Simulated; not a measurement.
## V3Ga in the A15 (Cr3Si type) structure (space group Pm-3n, No. 223; a cell from a computed database, its experimental status unchecked)

```
CELL_PARAMETERS angstrom
      4.72260     0.00000     0.00000
      0.00000     4.72260     0.00000
      0.00000     0.00000     4.72260
ATOMIC_POSITIONS crystal
  V  0.50000 0.25000 0.00000
  V  0.50000 0.75000 0.00000
  V  0.25000 0.00000 0.50000
  V  0.75000 0.00000 0.50000
  V  0.00000 0.50000 0.25000
  V  0.00000 0.50000 0.75000
  Ga 0.50000 0.50000 0.50000
  Ga 0.00000 0.00000 0.00000
```

Level of theory: PBEsol (PAW, no spin-orbit coupling). Settings: 10×10×10 k-points, 0.05 eV Fermi–Dirac smearing.

| Quantity | Result |
|---|---|
| Volume per atom | 13.17 Å³ |
| Density | 7.02 g/cm³ |
| Band gap | zero |
| Total energy | -3099.972 eV/atom (σ→0; compares only within this code and set-up) |

Whether these cells are dynamically stable was not tested. Starting moments died away, wholly or in part, for the base; another magnetic solution may exist. The final runs are not spin-polarised.
